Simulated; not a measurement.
Starting structure for Sc on the 1x1 (100) surface of rock-salt TaC (cut with top plane C + Ta), one in a 2x2 cell, started at the site 'hollow C-C-Ta-Ta'.

```xyz
33
Lattice="6.3295 0.0000 0.0000 0.0000 6.3295 0.0000 0.0000 0.0000 26.0000" Properties=species:S:1:pos:R:3 pbc="T T T"
C      0.0000     0.0000     9.5911
C      0.0000     3.1647     9.5911
C      3.1647     0.0000     9.5911
C      3.1647     3.1647     9.5911
Ta     1.5824     1.5824     9.7813
Ta     1.5824     4.7471     9.7813
Ta     4.7471     1.5824     9.7813
Ta     4.7471     4.7471     9.7813
C      1.5824     1.5824    11.8334
C      1.5824     4.7471    11.8334
C      4.7471     1.5824    11.8334
C      4.7471     4.7471    11.8334
Ta     0.0000     0.0000    11.9516
Ta     0.0000     3.1647    11.9516
Ta     3.1647     0.0000    11.9516
Ta     3.1647     3.1647    11.9516
C      0.0000     0.0000    14.1666
C      0.0000     3.1647    14.1666
C      3.1647     0.0000    14.1666
C      3.1647     3.1647    14.1666
Ta     1.5824     1.5824    14.0484
Ta     1.5824     4.7471    14.0484
Ta     4.7471     1.5824    14.0484
Ta     4.7471     4.7471    14.0484
C      1.5824     1.5824    16.4089
C      1.5824     4.7471    16.4089
C      4.7471     1.5824    16.4089
C      4.7471     4.7471    16.4089
Ta     0.0000     0.0000    16.2187
Ta     0.0000     3.1647    16.2187
Ta     3.1647     0.0000    16.2187
Ta     3.1647     3.1647    16.2187
Sc     3.1647     1.5824    19.3289
```

These are PBE (plane waves to 420 eV, PAW) values and carry that method's errors.

Slab: 33 atoms, 6.8 Å thick at the start under the adsorbate (thin: gaps and levels are the slab's own); k 5x5x1, smearing 0.1 eV, dipole-corrected; 16 atoms held, the rest relaxed; start symmetry kept, larger cells not searched; no spin, no spin-orbit, no U, no dispersion correction. Held atoms (counted from 1): 1, 2, 3, 4, 5, 6, 7, 8, 9, 10, 11, 12, 13, 14, 15, 16.

Problem. Which atoms move most when this structure relaxes, how far, and what energy is gained?

Solution. the energy falls by 1.63 eV. At the end Sc is bonded to 2 C (2.39 Å) + 2 Ta (2.73 Å). In PBE this state lies 0.08 eV over the lowest of the starts that converged ('bridge C-Ta (span 2.2 Å)'). Moves over a fifth of the largest (Å, atoms counted from 1):

```json
[
 {"atom": "Sc33", "Δx": "0.00", "Δy": "0.00", "Δz": "-0.96"}
]
```

Path of the relaxation:

```tsv
step	E − E_final (eV)	largest force component (eV/Å)
1	1.627	1.606
2	1.191	1.824
4	0.444	1.380
5	0.175	0.662
6	0.050	0.625
7	0.032	0.408
9	0.000	0.014
10	0.000	0.014
```
